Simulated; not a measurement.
Rh vacancy + N interstitial in fcc Rh. These are PBE, PAW (plane waves to 420 eV) values and carry that method's errors.

The input as run:

Input:
```yaml
crystal:
  lattice:
    - [7.66, 0.0, 0.0]
    - [0.0, 7.66, 0.0]
    - [0.0, 0.0, 7.66]
  atoms:
    - { symbol: Rh, position: [0.0, 0.25, 0.25] }
    - { symbol: Rh, position: [0.25, 0.0, 0.25] }
    - { symbol: Rh, position: [0.25, 0.25, 0.0] }
    - { symbol: Rh, position: [0.0, 0.0, 0.5] }
    - { symbol: Rh, position: [0.0, 0.25, 0.75] }
    - { symbol: Rh, position: [0.25, 0.0, 0.75] }
    - { symbol: Rh, position: [0.25, 0.25, 0.5] }
    - { symbol: Rh, position: [0.0, 0.5, 0.0] }
    - { symbol: Rh, position: [0.0, 0.75, 0.25] }
    - { symbol: Rh, position: [0.25, 0.5, 0.25] }
    - { symbol: Rh, position: [0.25, 0.75, 0.0] }
    - { symbol: Rh, position: [0.0, 0.5, 0.5] }
    - { symbol: Rh, position: [0.0, 0.75, 0.75] }
    - { symbol: Rh, position: [0.25, 0.5, 0.75] }
    - { symbol: Rh, position: [0.25, 0.75, 0.5] }
    - { symbol: Rh, position: [0.5, 0.0, 0.0] }
    - { symbol: Rh, position: [0.5, 0.25, 0.25] }
    - { symbol: Rh, position: [0.75, 0.0, 0.25] }
    - { symbol: Rh, position: [0.75, 0.25, 0.0] }
    - { symbol: Rh, position: [0.5, 0.0, 0.5] }
    - { symbol: Rh, position: [0.5, 0.25, 0.75] }
    - { symbol: Rh, position: [0.75, 0.0, 0.75] }
    - { symbol: Rh, position: [0.75, 0.25, 0.5] }
    - { symbol: Rh, position: [0.5, 0.5, 0.0] }
    - { symbol: Rh, position: [0.5, 0.75, 0.25] }
    - { symbol: Rh, position: [0.75, 0.5, 0.25] }
    - { symbol: Rh, position: [0.75, 0.75, 0.0] }
    - { symbol: Rh, position: [0.5, 0.5, 0.5] }
    - { symbol: Rh, position: [0.5, 0.75, 0.75] }
    - { symbol: Rh, position: [0.75, 0.5, 0.75] }
    - { symbol: Rh, position: [0.75, 0.75, 0.5] }
    - { symbol: N, position: [0.1875, 0.0, 0.0] }
  host:
    repeats: [2, 2, 2]
    atoms:
      - { symbol: Rh, position: [0.0, 0.0, 0.0] }
      - { symbol: Rh, position: [0.0, 0.5, 0.5] }
      - { symbol: Rh, position: [0.5, 0.0, 0.5] }
      - { symbol: Rh, position: [0.5, 0.5, 0.0] }
basis:
  ecutwfc: 420
  ecutrho_ratio: 4
  xc_grid: 2
kpoints:
  mp_grid: { grid: [6, 6, 6], shift: [0.5, 0.5, 0.5] }
hamiltonian:
  xc: pbe
  dispersion: none
  pseudopotentials: { kind: paw }
scf:
  n_extra_bands: 63
  occupations: { method: fermi_dirac, width: 0.05 }
relax:
  f_tol: 0.02
  max_steps: 90
checkpoint:
  write: qp0m0.run
  write_every: 1000
output:
  forces: true
```

Output (later SCF tables left out, long numbers rounded):

```
Relaxation: its limit of steps is 90 (relax.max_steps)
WARN dft: RAYON_NUM_THREADS=8 ignored (pool sized by the plan → 8); use --threads N
Pseudopotentials: kind: paw
Pseudopotential: Rh, paw, valence charge 17
Pseudopotential: N, paw, valence charge 5
Functional definition: PBE
Crystal: 32 atoms, lattice volume = 449.455 Å³
Basis set: ecut = 420 eV, 8733 PW (Γ), exchange–correlation on 108×108×108 points (8 copies of the dense FFT grid, shifted against one another)
Bands: 329, of which v1, the nominal top of the filled ones, is band 266 counted from 1 (265 counted from 0)
Symmetry: 8 space group operations
Space group: P4mm (ITA 99), of the structure as read, at distance tolerance 7.7e-5 Å
k-points: 18 of 216 (time reversal used)
Initial density: superposition of atomic densities (neutral atoms: chi_scale 0, normalization atom), corrected by the library's trained network
Initial wavefunctions: pseudopotential atomic-orbital guess
Eigensolver: davidson
Functional: x = pbe(κ = 0.804, μ = 0.219515), c = pbe(β = 0.066725)
SCF iter   1: F=—  HF=-198870.449971 eV  |F-HF|=—  |Δ(HF+E_count)|=         —  Δρ=7.91e-3  dr2=3.99e-1  ethr=1.77e-3  ⟨swp⟩=5.3  Hψ=18614  notcnv=0  defer=448
all-band conjugate gradients solve this SCF's bands
preconditioner: auto → Kerker (q_TF=auto, 2.806 Å⁻¹)
SCF iter   2: F=—  HF=-198870.443745 eV  |F-HF|=—  |Δ(HF+E_count)|=   6.23e-3  Δρ=3.77e-3  dr2=1.05e-1  ethr=7.51e-5  ⟨swp⟩=1.6  Hψ=7644  notcnv=0  defer=538
SCF iter   3: F=—  HF=-198870.440629 eV  |F-HF|=—  |Δ(HF+E_count)|=   3.12e-3  Δρ=5.98e-4  dr2=4.41e-3  ethr=1.98e-5  ⟨swp⟩=1.1  Hψ=5360  notcnv=0  defer=538
SCF iter   4: F=—  HF=-198870.442491 eV  |F-HF|=—  |Δ(HF+E_count)|=   1.86e-3  Δρ=1.62e-4  dr2=3.45e-4  ethr=8.28e-7  ⟨swp⟩=2.4  Hψ=7360  notcnv=0  defer=538
SCF iter   5: F=—  HF=-198870.442466 eV  |F-HF|=—  |Δ(HF+E_count)|=   2.45e-5  Δρ=6.37e-5  dr2=5.56e-5  ethr=6.49e-8  ⟨swp⟩=1.8  Hψ=5948  notcnv=0  defer=538
SCF iter   6: F=-198870.442461 eV  HF=-198870.442463 eV  |F-HF|=2.26e-6  |Δ(HF+E_count)|=   2.54e-6  Δρ=2.73e-5  dr2=6.33e-6  ethr=1.88e-9  ⟨swp⟩=4.0  Hψ=17299  notcnv=0
SCF 1 converged in 6 iterations: F = -198870.442461 eV  dr2 = 6.33e-6
relax step   1: F+E_penalty+E_count = -198870.44246118 eV  Δ(F+E_penalty+E_count) = +0.000e0 eV  max|allowed force component| = 1.066e0 eV/Å  Δτ_max = 0.0000 Å  (6 SCF iters, dr2 threshold 1.00e-5 eV, accepted)
relax step   2: F+E_penalty+E_count = -198870.65552660 eV  Δ(F+E_penalty+E_count) = -2.131e-1 eV  max|allowed force component| = 7.762e-1 eV/Å  Δτ_max = 0.0743 Å  (6 SCF iters, dr2 threshold 7.11e-5 eV, accepted)
relax step   3: F+E_penalty+E_count = -198870.74181400 eV  Δ(F+E_penalty+E_count) = -8.629e-2 eV  max|allowed force component| = 8.381e-1 eV/Å  Δτ_max = 0.0651 Å  (6 SCF iters, dr2 threshold 3.77e-5 eV, accepted)
relax step   4: F+E_penalty+E_count = -198870.93243529 eV  Δ(F+E_penalty+E_count) = -1.906e-1 eV  max|allowed force component| = 8.320e-1 eV/Å  Δτ_max = 0.1965 Å  (6 SCF iters, dr2 threshold 1.00e-4 eV, accepted)
relax step   5: F+E_penalty+E_count = -198870.97999970 eV  Δ(F+E_penalty+E_count) = -4.756e-2 eV  max|allowed force component| = 1.300e0 eV/Å  Δτ_max = 0.1957 Å  (6 SCF iters, dr2 threshold 1.00e-4 eV, accepted)
relax step   6: F+E_penalty+E_count = -198871.03059412 eV  Δ(F+E_penalty+E_count) = -5.059e-2 eV  max|allowed force component| = 7.857e-2 eV/Å  Δτ_max = 0.0576 Å  (6 SCF iters, dr2 threshold 1.00e-4 eV, accepted)
relax step   7: F+E_penalty+E_count = -198871.03018271 eV  Δ(F+E_penalty+E_count) = +4.114e-4 eV  max|allowed force component| = 6.233e-2 eV/Å  Δτ_max = 0.0107 Å  (7 SCF iters, rejected (line search))
relax step   8: F+E_penalty+E_count = -198871.03142635 eV  Δ(F+E_penalty+E_count) = -8.322e-4 eV  max|allowed force component| = 1.301e-2 eV/Å  Δτ_max = 0.0042 Å  (6 SCF iters, accepted)
the relaxation is at rest under the 8 symmetry operations that the run kept from its start: a minimum is not shown …
SCF converged after 6 iterations
Free energy (F): -198871.031426 eV
Harris-Foulkes:  -198871.031426 eV  (|F-HF|=1.78e-8)
Internal energy: -198870.664302 eV  (E = F + TS)
E sigma→0 (E₀):  -198870.847864 eV
Entropy (-TS):   -0.367124 eV (-11.473 meV/atom)
Fermi energy:    21.201245 eV
--- Per-component energies (eV) ---
  E_band       = -3181.088473
  E_kinetic    = 17892.574108
  E_local      = -51872.510736  (includes V_loc(G=0)·N_el)
  E_nonlocal   = 11041.998477
  E_hartree    = 18442.800395
  E_xc         = -6933.738173
  E_vxc        = -8705.010652  (∫ρ·V_xc dr)
  E_paw        = -111321.987854  (= ΣΔE_a)
  E_vpaw       = -8423.775535  (= ΣTr[D̂ρ^β])
  E_aug_tail   = 0.027383  (compensation charges beyond the density's cutoff)
  E_ewald      = -76119.827903
  E_smearing   = -0.367124  (= −TS)
  E_closure    = 0.000000  (closes the sum)
  Σ components = -198871.031426   (vs F -198871.031426, Δ=0.00e0)
  [band-id]    e_kinetic+e_local+e_nonlocal+2·e_hartree+e_vxc+e_vpaw+e_augmentation_tail = -3181.096164   (vs E_band -3181.088473, Δ=-7.69e-3)
--- Forces (eV/Å), atoms counted from 1 ---
  atom   1  Rh     0.00308388     0.00096845     0.00096845
  atom   2  Rh    -0.00391196     0.00000000     0.01301209
  atom   3  Rh    -0.00391196     0.01301209     0.00000000
  atom   4  Rh     0.00177033     0.00000000     0.00000000
  atom   5  Rh     0.00308388     0.00096845    -0.00096845
  atom   6  Rh    -0.00391196     0.00000000    -0.01301209
  atom   7  Rh    -0.00145336    -0.00072284     0.00000000
  atom   8  Rh     0.00177033     0.00000000     0.00000000
  atom   9  Rh     0.00308388    -0.00096845     0.00096845
  atom  10  Rh    -0.00145336    -0.00000000    -0.00072284
  atom  11  Rh    -0.00391196    -0.01301209     0.00000000
  atom  12  Rh     0.00191697    -0.00000000     0.00000000
  atom  13  Rh     0.00308388    -0.00096845    -0.00096845
  atom  14  Rh    -0.00145336    -0.00000000     0.00072284
  atom  15  Rh    -0.00145336     0.00072284     0.00000000
  atom  16  Rh     0.00176142    -0.00000000     0.00000000
  atom  17  Rh    -0.00036722     0.00063559     0.00063559
  atom  18  Rh    -0.00063354    -0.00000000     0.00216119
  atom  19  Rh    -0.00063354     0.00216119     0.00000000
  atom  20  Rh     0.00139041    -0.00000000     0.00000000
  atom  21  Rh    -0.00036722     0.00063559    -0.00063559
  atom  22  Rh    -0.00063354    -0.00000000    -0.00216119
  atom  23  Rh     0.00154021    -0.00095488     0.00000000
  atom  24  Rh     0.00139041     0.00000000     0.00000000
  atom  25  Rh    -0.00036722    -0.00063559     0.00063559
  atom  26  Rh     0.00154021    -0.00000000    -0.00095488
  atom  27  Rh    -0.00063354    -0.00216119     0.00000000
  atom  28  Rh    -0.00394691     0.00000000     0.00000000
  atom  29  Rh    -0.00036722    -0.00063559    -0.00063559
  atom  30  Rh     0.00154021    -0.00000000     0.00095488
  atom  31  Rh     0.00154021     0.00095488     0.00000000
  atom  32  N      0.00104663    -0.00000000     0.00000000
  max |Σ_I F_I| component: 1.32e-4 eV/Å
--- Band table ---
  band table: none
--- Relaxed structure (8 steps of the walk, 7 accepted, 0 SCFs on fresh bases) ---
  F+E_penalty+E_count = -198871.03142635 eV   max|allowed force component| = 1.301e-2 eV/Å
  atoms:
    - { symbol: Rh, position: [-0.005476, 0.251984, 0.251984] }
    - { symbol: Rh, position: [0.243992, -2.07888e-20, 0.258703] }
    - { symbol: Rh, position: [0.243992, 0.258703, -1.71397e-20] }
    - { symbol: Rh, position: [-0.006678, -2.07888e-20, 0.500000] }
    - { symbol: Rh, position: [-0.005476, 0.251984, 0.748016] }
    - { symbol: Rh, position: [0.243992, -2.07888e-20, 0.741297] }
    - { symbol: Rh, position: [0.247642, 0.250189, 0.500000] }
    - { symbol: Rh, position: [-0.006678, 0.500000, -1.71397e-20] }
    - { symbol: Rh, position: [-0.005476, 0.748016, 0.251984] }
    - { symbol: Rh, position: [0.247642, 0.500000, 0.250189] }
    - { symbol: Rh, position: [0.243992, 0.741297, -1.71397e-20] }
    - { symbol: Rh, position: [-0.002272, 0.500000, 0.500000] }
    - { symbol: Rh, position: [-0.005476, 0.748016, 0.748016] }
    - { symbol: Rh, position: [0.247642, 0.500000, 0.749811] }
    - { symbol: Rh, position: [0.247642, 0.749811, 0.500000] }
    - { symbol: Rh, position: [0.508256, -2.07888e-20, -1.71397e-20] }
    - { symbol: Rh, position: [0.501725, 0.253351, 0.253351] }
    - { symbol: Rh, position: [0.750301, -2.07888e-20, 0.248678] }
    - { symbol: Rh, position: [0.750301, 0.248678, -1.71397e-20] }
    - { symbol: Rh, position: [0.500747, -2.07888e-20, 0.500000] }
    - { symbol: Rh, position: [0.501725, 0.253351, 0.746649] }
    - { symbol: Rh, position: [0.750301, -2.07888e-20, 0.751322] }
    - { symbol: Rh, position: [0.748016, 0.250156, 0.500000] }
    - { symbol: Rh, position: [0.500747, 0.500000, -1.71397e-20] }
    - { symbol: Rh, position: [0.501725, 0.746649, 0.253351] }
    - { symbol: Rh, position: [0.748016, 0.500000, 0.250156] }
    - { symbol: Rh, position: [0.750301, 0.751322, -1.71397e-20] }
    - { symbol: Rh, position: [0.497685, 0.500000, 0.500000] }
    - { symbol: Rh, position: [0.501725, 0.746649, 0.746649] }
    - { symbol: Rh, position: [0.748016, 0.500000, 0.749844] }
    - { symbol: Rh, position: [0.748016, 0.749844, 0.500000] }
    - { symbol: N, position: [0.250889, -2.07888e-20, -1.71397e-20] }
```
